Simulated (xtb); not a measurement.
xtb 6.7.1, GFN1-xTB: Cu(F)(hfac)(dme), charge 0, multiplicity 2, 32 atoms. The geometry is a generated start, not checked to be a minimum at this level.

* **method**: GFN1-xTB
* **--acc**: 1 (default)
* **--etemp (K)**: 300 (default)
* **detailed input (--input)**: none: ANC optimiser, Lindh (1995) Hessian, microcycle=20, maxdispl=1.0, hlow=0.01 (default)
* **basis functions**: 112
* **valence electrons**: 131

Charge 0 and multiplicity 2 are set for this test and not shown to be the ground state. GFN-xTB has no spin term: --uhf 1 sets the occupations alone.

The structure is relaxed from this start with --opt LEVEL for the levels crude, sloppy, loose, lax, normal, tight, vtight, extreme, once each. Up to the end of the extreme run atoms move by at most 0.99 Å along an axis.

### Question
Which level is enough to come within 5 meV of the tightest end point?

### Answer
normal: 41 cycles against 68, ending 0.57 meV above.

| level | cycles | energy above the extreme run (meV) | gradient norm (eV/Å) |
|---|---|---|---|
| crude | 5 | 55 | 0.34 |
| sloppy | 10 | 35 | 0.16 |
| loose | 21 | 9.2 | 0.20 |
| lax | 23 | 7.9 | 0.098 |
| normal | 41 | 0.57 | 0.025 |
| tight | 44 | 0.48 | 0.0079 |
| vtight | 66 | under 0.01 | 0.0042 |
| extreme | 68 | — | 0.0017 |
